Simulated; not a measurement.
L1₂ (Cu3Au-type) Pt3Co was calculated with RPBE (PAW).

Run with plane-wave cutoff 520 eV, 14×14×14 k mesh, Fermi–Dirac smearing 0.05 eV, spin-polarised with parallel moments, scalar-relativistic PAW data made under PBE.

Computed at the level's own relaxed cell.

Question: What does this level give for the bulk modulus B0, magnetic moment (largest site, within a sphere) and equilibrium volume per atom?

Answer: 
bulk modulus B0: 208 GPa
magnetic moment (largest site, within a sphere): 2.09 μB
equilibrium volume per atom: 14.97 Å³/atom

The run finds no gap.

Moments are spin moments.

Spin–orbit coupling is not included.

Static lattice: no zero-point or thermal effects.

Computing time: around 10 core-minutes (rough).

The program is an electronic-structure code.
